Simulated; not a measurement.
# OH on the 1x1 (10-10) surface of wurtzite GaN (cut with top plane Ga + N), one in a 2x1 cell, started at the site 'top Ga #2'

All values below come from PBE (plane waves to 420 eV, PAW).

Set-up: 34 atoms, 9.3 Å thick at the start under the adsorbate (thin: gaps and levels are the slab's own); mesh 3x4x1; 0.01 eV smearing; dipole correction on; 16 atoms held, the rest relaxed; no symmetry held; spin-polarised, ending with about 1.0 μB a cell; orders that need a larger cell were not tried, no spin-orbit, no U, no dispersion correction. At the end it is bonded to Ga. In PBE it is, or lies within 0.03 eV of, the lowest of the starts that converged.

```
Property                                                                                                                        Value
--------------------------------------------------------------------------------------  ---------------------------------------------
adsorption energy against H2O(g) − ½ H2(g)                                                                                  43 kJ/mol
change of the step from the bottom to the top vacuum level, against the clean slab                                            0.45 eV
energy released by relaxation                                                                                                 3.69 eV
height of the binding atom over the mean of the host atoms within 0.3 Å of the top one                                        1.753 Å
magnetic moment of the cell                                                                                                   1.00 μB
nearest host atoms of the binding atom                                                         Ga at 1.82 Å, N at 3.11 Å, N at 3.15 Å
largest move of a host atom                                                                                                    0.37 Å
note                                                                                    the adsorbate left its starting site by 2.6 Å
cost                                                                                                   around 90 core-minutes (rough)
```

A negative adsorption energy means that the adsorbate is more stable on the surface than in its reference.
